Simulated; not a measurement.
A geometry from early in the relaxation of the (115) surface of diamond, 2 pairs of surface atoms bonded, H on all but both atoms of one pair (paired C at depth 0.0 Å) (bottom of the slab: built like the top, H on every dangling bond, free).

```xyz
66
Lattice="5.0509 0.0000 0.0000 1.2627 6.5614 0.0000 0.0000 0.0000 27.0000" Properties=species:S:1:pos:R:3 pbc="T T T"
C      4.5786     0.0000     9.1182
C      2.9978     0.0000     9.1182
C      2.5255     1.4581     9.6337
C      5.0509     1.4581     9.6337
C      5.8413     4.1312     9.8055
C      4.2605     4.1312     9.8055
C      3.7882     5.5893    10.3211
C      1.2627     5.5893    10.3211
C      1.2627     1.7011    10.4929
C      3.7882     1.7011    10.4929
C      3.7882     3.1592    11.0084
C      1.2627     3.1592    11.0084
C      2.5255     5.8323    11.1802
C      5.0509     5.8323    11.1802
C      3.7882     0.7290    11.6957
C      1.2627     0.7290    11.6957
C      2.5255     3.4022    11.8676
C      5.0509     3.4022    11.8676
C      5.0509     4.8603    12.3831
C      2.5255     4.8603    12.3831
C      2.5255     0.9720    12.5549
C      5.0509     0.9720    12.5549
C      5.0509     2.4301    13.0704
C      2.5255     2.4301    13.0704
C      3.7882     5.1033    13.2423
C      1.2627     5.1033    13.2423
C      0.0000     0.0000    13.7578
C      2.5255     0.0000    13.7578
C      3.7882     2.6732    13.9296
C      1.2627     2.6732    13.9296
C      1.2627     4.1312    14.4451
C      3.7882     4.1312    14.4451
C      3.7882     0.2430    14.6170
C      1.2627     0.2430    14.6170
C      1.2627     1.7011    15.1325
C      3.7882     1.7011    15.1325
C      5.0509     4.3742    15.3043
C      2.5255     4.3742    15.3043
C      2.5255     5.8323    15.8198
C      5.0509     5.8323    15.8198
C      5.0509     1.9441    15.9917
C      2.5255     1.9441    15.9917
C      2.5255     3.4022    16.5072
C      5.0509     3.4022    16.5072
C      1.2627     6.0753    16.6790
C      3.7882     6.0753    16.6790
C      2.5255     0.9720    17.1945
C      5.0509     0.9720    17.1945
C      1.2627     3.6452    17.3663
C      3.7882     3.6452    17.3663
C      3.3159     5.1033    17.8818
C      1.7351     5.1033    17.8818
C      1.2627     1.2151    18.0537
C      3.7882     1.2151    18.0537
C      3.3159     2.6732    18.8692
C      1.7351     2.6732    18.2692
H      6.1560     6.3758     8.0489
H      3.9458     6.3758     8.0489
H      2.5255     2.1683     8.7548
H      5.0509     2.1683     8.7548
H      1.1051     3.9457     8.7362
H      3.9458     3.9457     8.7362
H      3.6306     5.2888    18.9511
H      1.4204     5.2888    18.9511
H      1.2627     0.5048    18.9326
H      3.7882     0.5048    18.9326
```

Slab: 66 atoms, 10.9 Å thick at the start with caps and adatoms (thin: gaps and levels are the slab's own); k 5x4x1, smearing 0.025 eV, dipole-corrected; one frame; no symmetry held; no spin, no spin-orbit, no U.

Question: Which of the free atoms feel forces over three tenths of the largest in PBE run with an electronic-structure code, and what are they? Held atoms (counted from 1): 23, 24, 25, 26, 27, 28, 29, 30, 31, 32, 33, 34.

Answer: 

```tsv
atom	Fx (eV/Å)	Fy	Fz
C55	-1.24	-0.10	-6.12
C56	2.66	-3.70	3.25
C50	-3.56	1.17	3.01
C7	3.91	-0.59	-2.09
C8	-3.90	-0.60	-2.07
C54	-2.21	-0.11	2.61
C43	1.60	-1.18	-2.38
C49	1.53	2.07	0.44
C46	-2.21	0.21	1.03
C12	-1.86	-0.26	-1.36
C51	1.94	-0.72	-0.99
C14	-0.02	0.78	2.11
C4	-2.04	-0.51	-0.75
C3	2.03	-0.25	-0.77
C11	1.87	-0.34	-1.04
C45	1.76	0.07	1.27
C13	0.01	-0.57	-2.06
C6	-1.75	0.77	0.95
C1	1.76	0.99	0.65
C2	-1.75	1.00	0.62
C5	1.72	0.83	0.90
C10	-0.02	1.98	0.30
C44	-0.37	0.70	1.84
C17	0.05	1.17	-1.48
```
